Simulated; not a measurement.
The parent structure is MgSe in the rock salt structure (space group Fm-3m, No. 225).

```cif
data_Mg4Se4
_chemical_formula_sum 'Se4 Mg4'
_space_group_name_H-M_alt 'Fm-3m'
_space_group_IT_number 225
_space_group_name_Hall '-F 4 2 3'
_cell_length_a 5.47327
_cell_length_b 5.47327
_cell_length_c 5.47327
_cell_angle_alpha 90.000
_cell_angle_beta 90.000
_cell_angle_gamma 90.000
loop_
_atom_site_label
_atom_site_type_symbol
_atom_site_symmetry_multiplicity
_atom_site_Wyckoff_symbol
_atom_site_fract_x
_atom_site_fract_y
_atom_site_fract_z
_atom_site_occupancy
Se1 Se 4 a 0.00000 0.00000 0.00000 1
Mg1 Mg 4 b 0.50000 0.50000 0.50000 1
```
(The calculation used a cell of 2 atoms; values per cell refer to that cell.)

Levels (PAW, earlier PAW set): r2SCAN (500 eV, no spin-orbit coupling); HSE06 (420 eV, no SOC); HSE06+SOC (420 eV, with spin-orbit coupling).

One geometry, relaxed with r2SCAN, under each level:

The valence-band top lists the three highest levels at Γ (Kramers pairs under SOC), from the VBM.

| level | band gap | lowest conduction level above the VBM at special points | valence-band top at Γ |
|---|---|---|---|
| r2SCAN | 2.48 eV | X 2.48 eV; Γ 3.44 eV; K 3.70 eV | 0.00, 0.00, 0.00 eV |
| HSE06 | 2.66 eV | X 2.66 eV; Γ 3.52 eV; K 3.93 eV | – |
| HSE06+SOC | 2.51 eV | X 2.51 eV; Γ 3.37 eV; K 3.78 eV | 0.00, 0.00, -0.46 eV |

Single points use the geometry relaxed with r2SCAN. HSE06 was sampled on its mesh, a few special points and the semilocal edge points, so its gap is an upper bound. The spin-orbit shifts are approximate. Stability against distortions was not tested.
